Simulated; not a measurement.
System: K2PtCl6 (Fm-3m, No. 225, 9 atoms in the cell; start COD 2105524). Method: r²SCAN (PAW).

Settings: plane-wave cutoff 560 eV, 6×6×6 k mesh, Fermi–Dirac smearing 0.01 eV, scalar-relativistic PAW data made under PBE.

Cell (measured lattice):

```cif
data_Cl6K2Pt
_chemical_formula_sum 'Pt1 K2 Cl6'
_space_group_name_H-M_alt 'P 1'
_space_group_IT_number 1
_cell_length_a 6.88934
_cell_length_b 6.88934
_cell_length_c 6.88934
_cell_angle_alpha 60.000
_cell_angle_beta 60.000
_cell_angle_gamma 60.000
loop_
_space_group_symop_operation_xyz
  'x, y, z'
loop_
_atom_site_label
_atom_site_type_symbol
_atom_site_fract_x
_atom_site_fract_y
_atom_site_fract_z
_atom_site_occupancy
Pt1 Pt 0.00000 0.00000 0.00000 1
K1 K 0.75000 0.75000 0.75000 1
K2 K 0.25000 0.25000 0.25000 1
Cl1 Cl 0.76260 0.76260 0.23740 1
Cl2 Cl 0.23740 0.23740 0.76260 1
Cl3 Cl 0.76260 0.23740 0.76260 1
Cl4 Cl 0.23740 0.76260 0.23740 1
Cl5 Cl 0.23740 0.76260 0.76260 1
Cl6 Cl 0.76260 0.23740 0.23740 1
```

Task: Estimate the band gap and Γ–Γ gap that the calculation returns.

Result: 
- band gap = 2.11 eV
- Γ–Γ gap = 3.35 eV

Note: the file's cell can be that of a phase stable at another temperature; cell and atoms aren't relaxed at this level (largest force component 0.25 eV/Å, pressure 1.0 GPa).

Spin–orbit coupling is not included.

The computed numbers hold no vibrational or temperature effects.

The program is an electronic-structure code.
